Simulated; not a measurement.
Start of a relaxation of a free triangular strip chain of Au atoms:

```
CELL_PARAMETERS angstrom
     13.50000     0.00000     0.00000
      0.00000    11.00000     0.00000
      0.00000     0.00000     2.80800
ATOMIC_POSITIONS crystal
  Au 0.41333 0.50000 0.00000
  Au 0.58667 0.50000 0.50000
```

Computed with PBE (plane waves to 420 eV, PAW). Mesh 1×1×108. No spin polarisation, so a magnetic state wasn't tested. It repeats along c; a and b span vacuum. A hypothetical model. Values not marked SOC lack spin–orbit coupling. Fermi–Dirac width 0.02 eV. Atoms and the period are free.

### Question
What does it relax into, and how much energy is released?

### Answer
The free energy falls by 0.105 eV a period.

```
CELL_PARAMETERS angstrom
     13.50000     0.00000     0.00000
      0.00000    11.00000     0.00000
      0.00000     0.00000     2.65733
ATOMIC_POSITIONS crystal
  Au 0.41097 0.50000 0.00000
  Au 0.58903 0.50000 0.50000
```
